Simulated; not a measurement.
Start of a relaxation of (AlP)4/(MgS)4 wurtzite (10-10) superlattice on MgS (AlP and MgS held in this type, which need not be the stable form):

```xyz
32
Lattice="4.0545 0.0000 0.0000 0.0000 6.4928 0.0000 0.0000 0.0000 27.3422" Properties=species:S:1:pos:R:3 pbc="T T T"
Al     0.0000     0.0000     0.0000
P      0.0000     2.4413     0.0000
Al     2.0272     3.2464     1.1081
P      2.0272     5.6877     1.1081
Al     2.0272     0.0000     3.3243
P      2.0272     2.4413     3.3243
Al     0.0000     3.2464     4.4324
P      0.0000     5.6877     4.4324
Al     0.0000     0.0000     6.6486
P      0.0000     2.4413     6.6486
Al     2.0272     3.2464     7.7567
P      2.0272     5.6877     7.7567
Al     2.0272     0.0000     9.9728
P      2.0272     2.4413     9.9728
Al     0.0000     3.2464    11.0809
P      0.0000     5.6877    11.0809
Mg     0.0000     0.0000    13.3595
S      0.0000     2.4413    13.3595
Mg     2.0272     3.2464    14.5299
S      2.0272     5.6877    14.5299
Mg     2.0272     0.0000    16.8707
S      2.0272     2.4413    16.8707
Mg     0.0000     3.2464    18.0411
S      0.0000     5.6877    18.0411
Mg     0.0000     0.0000    20.3820
S      0.0000     2.4413    20.3820
Mg     2.0272     3.2464    21.5524
S      2.0272     5.6877    21.5524
Mg     2.0272     0.0000    23.8933
S      2.0272     2.4413    23.8933
Mg     0.0000     3.2464    25.0637
S      0.0000     5.6877    25.0637
```

All values below come from PBE (plane waves to 420 eV, PAW). No spin–orbit coupling. Its k-point mesh 6×4×1, Fermi–Dirac width 0.01 eV.

Held fixed: cell quantities a, b, angles; free forces relaxed under 0.02 eV/Å.

Task: What does it relax into, and how much energy is released?

Result: The energy falls by 0.348 eV, and the end has space group Pmc2_1, which the start had and the run cannot lower.

```xyz
32
Lattice="4.0545 0.0000 0.0000 0.0000 6.4928 0.0000 0.0000 0.0000 27.2423" Properties=species:S:1:pos:R:3 pbc="T T T"
Al     0.0000    -0.0258     0.0617
P      0.0000     2.3500     0.1136
Al     2.0272     3.1251     1.1592
P      2.0272     5.5683     1.0375
Al     2.0272    -0.0932     3.2952
P      2.0272     2.3309     3.4088
Al     0.0000     3.1456     4.4517
P      0.0000     5.5750     4.3416
Al     0.0000    -0.1008     6.5887
P      0.0000     2.3286     6.6989
Al     2.0272     3.1532     7.7452
P      2.0272     5.5773     7.6316
Al     2.0272    -0.1212     9.8813
P      2.0272     2.3219    10.0029
Al     0.0000     3.2206    10.9788
P      0.0000     5.5964    10.9269
Mg     0.0000     0.0134    13.2720
S      0.0000     2.5354    13.2341
Mg     2.0272     3.3554    14.4192
S      2.0272     5.8106    14.5055
Mg     2.0272     0.0916    16.8319
S      2.0272     2.5665    16.7583
Mg     0.0000     3.3404    17.9409
S      0.0000     5.8121    18.0028
Mg     0.0000     0.0940    20.3419
S      0.0000     2.5657    20.2800
Mg     2.0272     3.3380    21.4509
S      2.0272     5.8129    21.5245
Mg     2.0272     0.1090    23.8637
S      2.0272     2.5642    23.7773
Mg     0.0000     3.2598    25.0108
S      0.0000     5.7818    25.0487
```
